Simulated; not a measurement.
# PbSe: response to strain

Start from PbSe in the rock salt structure (space group Fm-3m, No. 225; a = 6.102 Å). Axes: x, y, z lie along the cube axes.

Strains are applied to the cell and any free atomic positions relax; under biaxial strain the out-of-plane vector relaxes too.

Method: PBEsol, no SOC.

| biaxial strain, plane normal [001], relaxed out of plane (%) | band gap (eV) |
|---|---|
| 0 | 0.17 |
| 0.5 | 0.20 |
| 1 | ? |
| 1.5 | 0.25 |
| 2 | 0.27 |
| 2.5 | 0.29 |
| 3 | 0.31 |

Problem. Fit E_g = E₀ + Dε (ε in %) to the rows shown and predict the withheld row.

Solution. Least squares on the printed values gives E₀ = 0.17 eV, D = 46.3 meV per % of strain (largest residual 0.01 eV); this predicts 0.22 eV, and the run gives 0.22 eV, in agreement.

Spin-orbit coupling, missing from the scalar runs, can matter with Pb. No phonon test of stability was made. The zero or small gap of PbSe can change with the level of theory.
